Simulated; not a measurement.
diamond-type Sn, (110) cell, strained to Sn -3.0% (held in plane at the lattice of Sn strained by -3 %) (the substrate's cell is 0.1 % off cubic on its mesh, so the two in-plane strains differ): strain -2.95 and -3.09 % in plane, +2.25 % along the normal after relaxing.

```
CELL_PARAMETERS angstrom
      4.56908     0.00000     0.00000
      0.00000     6.45244     0.00000
      0.00000     0.00000     4.81417
ATOMIC_POSITIONS crystal
  Sn 0.00000 0.99510 0.00000
  Sn 0.50000 0.25490 0.00000
  Sn 0.50000 0.49510 0.50000
  Sn 0.00000 0.75490 0.50000
```

Values marked by level come from PBE (plane waves to 420 eV, PAW); r2SCAN (plane waves to 500 eV, PAW); PBE with spin-orbit coupling (plane waves to 420 eV, PAW); HSE06 (plane waves to 420 eV, PAW); HSE06 with spin-orbit coupling (plane waves to 420 eV, PAW). Geometries and values that name no level are of the first. Values not marked SOC have no spin–orbit coupling. Its k-point mesh 7×5×7, Fermi–Dirac width 0.01 eV. HSE06 ran on meshes of its own (5×3×4, 4×3×4); its edges and gaps are taken over the mesh and over extra points off it, mostly where PBE has its edges.

All levels ran on one geometry.

```json
[
 {"level": "PBE", "mesh": "7×5×7", "gap (eV)": "closed, bands overlapping by 0.5", "valence edge over the mean potential (eV)": "–", "conduction edge (eV)": "–"},
 {"level": "r2SCAN", "mesh": "7×5×7", "gap (eV)": "closed, bands overlapping by 0.4", "valence edge over the mean potential (eV)": "–", "conduction edge (eV)": "–"},
 {"level": "HSE06", "mesh": "5×3×4", "gap (eV)": "closed, bands overlapping by 0.2", "valence edge over the mean potential (eV)": "–", "conduction edge (eV)": "–"},
 {"level": "PBE+SOC", "mesh": "7×5×7", "gap (eV)": "closed, bands overlapping by 0.6", "valence edge over the mean potential (eV)": "–", "conduction edge (eV)": "–"},
 {"level": "HSE06+SOC", "mesh": "4×3×4", "gap (eV)": "closed, bands overlapping by 0.2", "valence edge over the mean potential (eV)": "–", "conduction edge (eV)": "–"}
]
```
